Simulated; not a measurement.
A structure of GaN-ML on WSe2 (WSe2 trigonal-prismatic (1H); GaN-ML a predicted or substrate-bound sheet, here free; layers strained to one cell) off equilibrium:

```yaml
crystal:
  lattice:
    - [3.28548, 0.00000, 0.00000]
    - [-1.64274, 2.84531, 0.00000]
    - [0.00000, 0.00000, 24.71000]
  atoms:
    - { symbol: Se, position: [0.66667, 0.33333, 0.36423] }
    - { symbol: W, position: [0.33333, 0.66667, 0.43221] }
    - { symbol: Se, position: [0.66667, 0.33333, 0.50020] }
    - { symbol: Ga, position: [0.66667, 0.33333, 0.63577] }
    - { symbol: N, position: [0.00000, 0.00000, 0.63577] }
```

Level of theory: PBE+D3(BJ) (plane waves to 420 eV, PAW). No spin–orbit coupling. Its k-point mesh 12×12×1, Fermi–Dirac width 0.01 eV. A dipole correction is on.

Question: What forces act on the atoms (eV/Å, in the order given)?

Answer: 
```
atom     Fx     Fy      Fz
----  -----  -----  ------
Se1   0.000  0.000  -0.083
W2    0.000  0.000   0.081
Se3   0.000  0.000   0.075
Ga4   0.000  0.000  -0.098
N5    0.000  0.000   0.026
```
